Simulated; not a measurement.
Formation energies of neutral defects against the elements (graphite for carbon, diatomic gases, S8), in monolayer 1H WS2 (eV), at geometries relaxed with PBE and evaluated with PBE, r2SCAN. Both functionals share one geometry per defect, except for the W vacancy and W on the S site, where each functional's value is for a different PBE-relaxed geometry, found from different starting moments. Cell and caveats: 48-site cell; 3×3×1 Γ-centred k-points; no spin–orbit coupling; not converged in cell size. The rows are drawn at random from this host's settled ones; left out are rows whose spin state changes with the functional.

| defect | x: PBE (eV) | y: r2SCAN (eV) |
|---|---|---|
| O on the S site | -1.34 | -1.34 |
| H on the S site | 2.77 | 2.99 |
| Os on the W site | 3.27 | 3.35 |
| Ag on the S site | 3.59 | 3.88 |
| S on the W site | 6.01 | 6.32 |
| W vacancy | 6.56 | 6.85 |
| W on the S site | 6.69 | ? |

Problem. Fit a straight line to the 6 complete rows and predict the last.

Solution. Means: x = 3.477, y = 3.675; Sxx = 39.6799, Sxy = 41.2203. Slope 41.2203 / 39.6799 = 1.04, intercept 3.675 − 1.04 × 3.477 = 0.06 eV; the rows scatter by 0.08 eV about the line, and R² = 1.00. Prediction: 0.06 + 1.04 × 6.69 = 7.02 eV. The calculation gave 6.89 eV, 0.13 eV below the line, within twice its scatter.
